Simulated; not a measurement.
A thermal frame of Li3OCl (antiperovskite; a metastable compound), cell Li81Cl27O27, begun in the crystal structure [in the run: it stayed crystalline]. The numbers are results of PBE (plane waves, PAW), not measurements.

| Item | Value |
|---|---|
| plane-wave cutoff | 420 eV |
| k-points | Γ only |
| spin | not polarised; no spin-orbit coupling |

A check of the k-sampling: on the last frame of the same run a denser mesh moved the PBE forces by 0.002 eV/Å rms, the static pressure by -0.06 GPa and the free energy by -2 meV/atom.

```xyz
135
Lattice="11.7674 0.0000 0.0000 0.0000 11.7674 0.0000 0.0000 0.0000 11.7674" Properties=species:S:1:pos:R:3:forces:R:3 pbc="T T T"
O     2.0303    1.7552    1.8247  -0.289   0.338   0.082
Cl   -0.0154   -0.0578    0.0463   0.014   0.158  -0.008
Li    1.9771    2.0598   -0.1645  -0.223  -0.199   0.391
Li    1.6935   -0.2034    1.8325   0.402   0.493   0.204
Li    0.0282    1.7272    1.8480  -0.106   0.195   0.035
O     1.9890    1.8342    5.8368   0.100   0.280  -0.283
Cl    0.2387    0.0589    3.9604  -0.381  -0.409  -0.281
Li    1.9217    1.8578    3.8587   0.154  -0.303  -0.124
Li    1.9726   -0.3704    5.7249   0.096   0.931  -0.035
Li   -0.0067    1.7681    5.7877   0.163   0.055  -0.038
O     1.9854    1.8789    9.7115   0.259  -0.164   0.362
Cl    0.0737   -0.2250    7.6522   0.271   0.307   0.066
Li    2.1771    1.7600    7.7093  -0.029   0.015   0.168
Li    2.2836   -0.0094    9.9874  -0.343   0.309  -0.388
Li    0.1305    1.8101    9.5714  -0.347   0.054   0.117
O     2.0334    5.8821    1.9688  -0.016  -1.101  -0.121
Cl    0.0159    3.9226    0.1267   0.133   0.011  -0.131
Li    2.0593    5.6982   -0.1598   0.047   0.147   0.354
Li    2.0976    3.6322    1.8163   0.059   0.506   0.091
Li    0.0449    5.7853    1.7720   0.366   0.128   0.407
O     2.1278    5.8175    5.8069  -0.105  -0.604   0.194
Cl   -0.1021    3.8066    4.0247   0.485   0.180  -0.293
Li    1.9692    5.5921    3.9511   0.062   0.168  -0.482
Li    1.9175    3.7780    5.8625  -0.013   0.076   0.183
Li    0.0719    6.1524    5.8080   0.211  -0.306   0.281
O     2.0349    5.7878    9.6844   0.145   0.333   0.679
Cl    0.1871    3.8707    7.9052  -0.414   0.011  -0.260
Li    2.0954    5.7845    7.7852  -0.247   0.096   0.012
Li    1.9196    3.8636    9.6474   0.130   0.107  -0.162
Li   -0.0179    6.1031    9.8865   0.268  -0.158  -0.138
O     1.9399    9.6701    1.9034   0.666   0.143   0.019
Cl    0.0113    7.7152   -0.0603  -0.127   0.038   0.184
Li    2.3062    9.8626    0.0132  -0.590  -0.368   0.383
Li    2.1625    7.6754    2.0901  -0.204   0.479  -0.298
Li    0.1119    9.6049    1.8896  -0.427  -0.073  -0.205
O     2.1606    9.5762    5.7513  -0.608   0.130   0.169
Cl   -0.0911    7.6993    3.9642   0.327   0.259  -0.208
Li    2.0236    9.7236    3.7811   0.065  -0.055   0.284
Li    2.3344    7.6350    5.7859  -0.179   0.590   0.077
Li    0.1503    9.5251    5.9270  -0.171  -0.061  -0.254
O     2.1269    9.9712    9.9451  -0.384  -1.060  -0.514
Cl    0.3373    7.7295    7.8805  -0.356   0.254  -0.137
Li    1.9260    9.8030    7.7821   0.512  -0.137   0.148
Li    2.1118    7.8989    9.8203  -0.263  -0.183  -0.108
Li    0.1103    9.8465    9.7710   0.172   0.089   0.306
O     5.9651    1.9133    2.0031   0.202  -0.431  -1.204
Cl    4.0965   -0.0919    0.0958   0.082  -0.176  -0.306
Li    6.1317    1.7398   -0.2420  -0.060   0.130   0.380
Li    5.8793    0.0201    2.0105   0.125  -0.421   0.290
Li    4.0400    1.6798    1.6362  -0.298   0.484   0.539
O     5.9605    1.9111    5.7733   0.082  -0.452   0.433
Cl    3.9733   -0.0927    3.8969   0.002  -0.106  -0.124
Li    5.9855    1.8886    3.8636  -0.147   0.084   0.262
Li    6.0373   -0.1058    5.8762  -0.425   0.100  -0.230
Li    3.8953    1.8584    5.6092   0.384  -0.033   0.216
O     5.9881    1.7538    9.6860   0.104   0.338   0.232
Cl    4.0617    0.0170    7.8382  -0.366  -0.220  -0.272
Li    5.8392    1.8555    7.7304  -0.251   0.089  -0.039
Li    5.4516   -0.1654    9.6477   0.670   0.513   0.067
Li    3.8834    2.0420    9.8717   0.463   0.190  -0.424
O     5.9953    5.8206    1.8138  -0.061   0.022   0.581
Cl    3.9169    3.6505   -0.0770   0.056   0.204   0.097
Li    5.9629    5.9767   -0.0700  -0.144  -0.128   0.115
Li    6.0823    3.8292    1.7027  -0.304   0.032   0.135
Li    3.9955    5.8211    2.0689   0.027  -0.181  -0.172
O     6.0101    5.7814    5.8034  -0.456   0.183   0.260
Cl    4.1464    3.8195    3.7885  -0.470   0.207   0.161
Li    6.0119    5.6413    3.8757  -0.320   0.200  -0.231
Li    6.0533    3.8757    5.6623  -0.326  -0.559   0.440
Li    4.0766    5.7252    5.8698   0.013  -0.152  -0.218
O     5.9040    5.9173    9.7856   0.536  -0.201   0.135
Cl    4.0778    3.6431    7.8939  -0.117   0.564  -0.196
Li    5.8857    5.8307    7.9097   0.304  -0.049  -0.392
Li    6.1395    3.7918    9.6757  -0.423   0.062   0.045
Li    3.9868    6.1200    9.6844  -0.038  -0.417   0.162
O     5.9400    9.6803    1.9733   0.480   0.556  -0.348
Cl    3.9552    7.7647   -0.0839   0.042   0.186   0.000
Li    6.0795    9.7887   -0.0288  -0.083  -0.005   0.103
Li    5.8726    7.8590    2.0994   0.057  -0.773  -0.413
Li    4.0952    9.8510    1.9660  -0.469  -0.097   0.211
O     5.9620    9.7140    5.8798   0.056  -0.036  -0.440
Cl    3.9971    7.7616    3.7577   0.197   0.021   0.144
Li    6.0829    9.4371    3.8947  -0.208   0.567   0.434
Li    6.2383    7.6974    5.9762  -0.176   0.254  -0.101
Li    4.0351    9.6686    5.6390   0.286   0.097   0.143
O     5.8796    9.7923    9.7186   0.091  -0.053   0.978
Cl    3.9059    7.9096    7.9281   0.132  -0.326  -0.102
Li    5.7251    9.7254    7.8481   0.117  -0.145  -0.467
Li    6.1017    7.9127    9.8503  -0.155  -0.330  -0.343
Li    3.9498    9.6349   10.0256   0.383  -0.120  -0.510
O     9.7758    1.8682    1.9912   0.152  -0.246  -0.593
Cl    8.1056   -0.1888   -0.1061  -0.557   0.273   0.102
Li    9.7122    1.6648   -0.0178   0.313   0.618  -0.200
Li    9.8116   -0.1498    1.7360   0.177   0.886   0.420
Li    7.8516    1.8032    1.9706   0.170   0.156   0.035
O     9.7769    1.9561    5.7990   0.306  -0.401   0.274
Cl    7.7626   -0.0674    3.8113   0.382  -0.237   0.243
Li    9.7091    1.8279    3.8194   0.148   0.006   0.455
Li    9.6958   -0.0143    5.9228   0.599  -0.048  -0.067
Li    7.9190    1.8118    6.0196  -0.388   0.429  -0.288
O     9.9328    1.9620    9.7173  -0.304  -0.300  -0.349
Cl    7.9504   -0.1456    7.7465   0.098   0.332  -0.132
Li    9.9192    2.2053    7.7008   0.035   0.026   0.204
Li    9.8329    0.0429    9.6033   0.283  -0.184   0.151
Li    7.9383    1.8183    9.5566   0.006   0.058   0.044
O     9.8087    5.8329    2.0861   0.147   0.047  -0.348
Cl    8.0054    3.7675   -0.1036  -0.333   0.043  -0.049
Li    9.8783    5.9290    0.2182  -0.207  -0.221  -0.717
Li    9.9176    3.8607    2.0084  -0.092  -0.142  -0.046
Li    7.8873    5.8642    2.1573   0.103  -0.010  -0.237
O     9.8581    5.8991    5.9152   0.125  -0.526  -0.001
Cl    7.7845    3.7663    4.0108   0.411   0.444  -0.429
Li   10.0107    5.9357    4.0556  -0.007   0.142  -0.787
Li    9.8921    4.0042    5.5708   0.018  -0.519   0.487
Li    7.8732    5.5471    5.6464   0.318   0.431   0.615
O     9.7976    5.9407    9.8111   0.259  -0.243   0.145
Cl    7.8990    3.9790    7.7134   0.031  -0.292   0.435
Li   10.0704    5.8131    7.9368  -0.368   0.071  -0.433
Li    9.9254    3.9600    9.8145   0.021  -0.236   0.262
Li    7.8976    5.7736    9.8514   0.028   0.096  -0.190
O     9.9005    9.8634    1.9342  -0.117  -1.199   0.546
Cl    7.9907    7.8799    0.0221  -0.099   0.100  -0.119
Li    9.7517    9.8647    0.1027   0.402  -0.131  -0.940
Li    9.8262    7.8319    1.8789   0.079   0.003   0.391
Li    7.9128    9.7913    2.0143  -0.073  -0.014   0.064
O     9.9902    9.7453    5.8027  -0.705   0.221   0.205
Cl    7.8727    7.7390    3.9315  -0.013   0.086  -0.159
Li    9.9944    9.8683    3.9068   0.112  -0.124  -0.012
Li    9.7049    7.7059    5.9045  -0.119   0.827   0.075
Li    7.9757    9.9484    5.8289  -0.147  -0.587   0.215
O    10.0334    9.8910    9.6861  -1.009  -0.467   0.461
Cl    7.7529    8.0147    7.7946   0.383  -0.305   0.332
Li   10.0268    9.9593    7.8297  -0.120  -0.452  -0.315
Li    9.6333    7.8867    9.9612   0.394   0.152  -0.360
Li    7.8083    9.9202    9.6127   0.282   0.066  -0.150
```

Q: At which temperature was this frame sampled?
A. 300 K
B. 1470 K
C. 510 K
D. 870 K

A: A, 300 K. The rms force component is 0.33 eV/Å.
